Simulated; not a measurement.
# CdSiP2 under a change: uniaxial strain ε_zz = +0.90 %

The reference is CdSiP₂ in the chalcopyrite structure (space group I-42d, No. 122; a = 5.6441 Å, c = 10.5000 Å). Axes: x, y, z lie along a, b, c of the conventional cell.

It is then changed as follows: the cell is stretched by 0.90 % along z with no lateral relaxation, atoms relaxed at fixed cell.

Computed with PBEsol (PAW, no spin-orbit coupling). k-mesh 8×8×8 (Γ-centred); smearing 0.05 eV (Fermi–Dirac).

```csv
quantity,base,changed,shift
space group,I-42d (No. 122),I-42d (No. 122),–
shortest interatomic distance,2.255 Å,2.261 Å,+0.0069 Å
energy relative to the base (free energy F),0 meV/atom,+0.6 meV/atom,+0.6 meV/atom
"pressure (mean of the normal stresses, compression positive)",0.00 GPa,-0.71 GPa,-0.71 GPa
band gap,1.24 eV,1.31 eV,+0.07 eV
gap character,direct at Γ,direct at Γ,–
electron mass,"0.72 mₑ along c, 0.27 mₑ across (at Γ)","0.72 mₑ along z, 0.27 mₑ across (at Γ)",–
"valence-band top at Γ (three highest levels, from the VBM)","0.00, -0.25, -0.25 eV","0.00, -0.22, -0.22 eV",–
"stress (xx, yy, zz, yz, xz, xy; compression positive)",–,"(-0.58, -0.58, -0.97, 0.00, 0.00, 0.00) GPa",–
```

Final structure:

```
CELL_PARAMETERS angstrom
     -2.82205     2.82205     5.29722
      2.82205    -2.82205     5.29722
      2.82205     2.82205    -5.29722
ATOMIC_POSITIONS crystal
  Cd 0.75000 0.25000 0.50000
  Cd 0.00000 0.00000 0.00000
  Si 0.25000 0.75000 0.50000
  Si 0.50000 0.50000 0.00000
  P  0.16768 0.12500 0.54268
  P  0.58232 0.62500 0.45732
  P  0.37500 0.83232 0.95732
  P  0.87500 0.41768 0.04268
```

Cost of the whole job for the changed cell (relaxation, final SCF and bands): around 2.1 core-minutes (rough).

Effective masses come from finite differences of ±0.01 Å⁻¹. Gaps are Kohn–Sham eigenvalue differences; semilocal functionals usually give less than the measured gap. Stability against distortions was not tested.
